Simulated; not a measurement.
## LaAs, pressure series

Consider LaAs in the rock salt structure (space group Fm-3m, No. 225; a = 6.201 Å; a model cell).

Cell and atoms are relaxed at each pressure.

Calculations: DFT with r2SCAN, PAW potentials and a 500 eV plane-wave cutoff, without spin-orbit coupling.

```
variant           shortest interatomic distance  band gap     density
----------------  -----------------------------  --------  ----------
base                                    3.101 Å   0.08 eV  5.96 g/cm³
pressure −2 GPa                         3.132 Å   0.15 eV  5.78 g/cm³
pressure −1 GPa                         3.116 Å   0.11 eV  5.87 g/cm³
pressure 1.8 GPa                        3.075 Å      zero  6.11 g/cm³
pressure 4.2 GPa                        3.045 Å      zero  6.29 g/cm³
pressure 9 GPa                          2.994 Å      zero  6.62 g/cm³
pressure 18 GPa                         2.919 Å      zero  7.14 g/cm³
pressure 30 GPa                         2.843 Å      zero  7.72 g/cm³
pressure 45 GPa                         2.771 Å      zero  8.34 g/cm³
pressure 60 GPa                         2.713 Å      zero  8.89 g/cm³
```

Load acts through the strain it causes; cell and atoms are relaxed under it. No phonon test of stability was made. Competing high-pressure phases were not computed. All final runs are without spin polarisation. Gaps under 0.05 eV, about the width of the smearing, are given as zero. The small gaps are not firm: spin-orbit coupling, left out here, raises the As p valence band top and can close them. The Γ-centred 13×13×13 k-mesh also misses the X point, where the La d conduction band has its minimum, so a gap read on this mesh comes out somewhat too wide.
